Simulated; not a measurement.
Consider MgI2 in the CdI2 type structure (space group P-3m1, No. 164; layered, stacked along the Cartesian z axis).

```yaml
crystal:
  lattice:
    - [4.12435, 0.00000, 0.00000]
    - [-2.06218, 3.57179, 0.00000]
    - [0.00000, 0.00000, 6.83112]
  atoms:
    - { symbol: Mg, position: [0.00000, 0.00000, 0.00000] }
    - { symbol: I, position: [0.33333, 0.66667, 0.24552] }
    - { symbol: I, position: [0.66667, 0.33333, 0.75448] }
```

Cartesian axes are those of the cell as printed.

Computed with PBE-D3(BJ), without spin-orbit coupling.

It is then changed as follows: uniaxial strain ε_zz = +2.00 %, all other strain components held at zero, atoms relaxed at fixed cell.

Predict the stress tensor and what it implies for the stiffness.

Stress of the strained cell less that of the base (GPa, compression positive):
```
  -0.11    0.00    0.00
   0.00   -0.11    0.00
   0.00    0.00   -0.39
```

Then −Δσ_ii/ε with ε = 0.0200 gives secant stiffness values (nonlinear terms included at this strain): C33 ≈ 20 GPa.

No phonon test of stability was made.
